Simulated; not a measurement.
In a bare W wire along [100], 9 atoms a period, spin-degenerate bands cross the Fermi level 9 times between Γ and the zone edge.

All values below come from PBE (plane waves to 420 eV, PAW). Mesh 1×1×20. No spin polarisation, so a magnetic state wasn't tested. It repeats along c; a and b span vacuum. An idealised model, cut from the bulk lattice. Symmetry and one short period hold its shape; lower forms weren't sought. Values not marked SOC lack spin–orbit coupling.

Task: What are the conductance and the two-terminal resistance of a perfect, endless piece?

Result: Each crossing on the half of the zone with k > 0 has a partner at −k, so it gives one mode in each direction. Counting spin there are 18 modes, each carrying e²/h = 38.74 μS. G = 18 × 38.74 = 697.3 μS and R = 1/G = 1.43 kΩ, whatever the length. Scattering by phonons, roughness and contacts can only raise R.
